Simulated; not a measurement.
# SnTe, response to strain

The parent structure is SnTe in the rock salt structure (space group Fm-3m, No. 225; a = 6.371 Å).

Strains are applied to the cell and any free atomic positions relax.

Level of theory: r2SCAN (plane waves to 500 eV, PAW, spin-orbit coupling left out), earlier PAW set.

```csv
isotropic strain (%),band gap (eV)
0,0.13
1.49,?
1.72,0.28
2.01,0.30
```

Task: Fit E_g = E₀ + Dε (ε in %) to the rows shown and predict the withheld row.

Result: Least squares on the printed values gives E₀ = 0.13 eV, D = 85.5 meV per % of strain (largest residual 0.00 eV); this predicts 0.26 eV, and the run gives 0.26 eV, in agreement.

Spin-orbit coupling, missing from these runs, matters here: in rock salt SnTe it inverts the band edges at L, so the real gap can respond to strain with the opposite sign. Stability against distortions was not tested. A small gap is in itself no surprise, as SnTe is a narrow-gap semiconductor.

The program is an electronic-structure code.
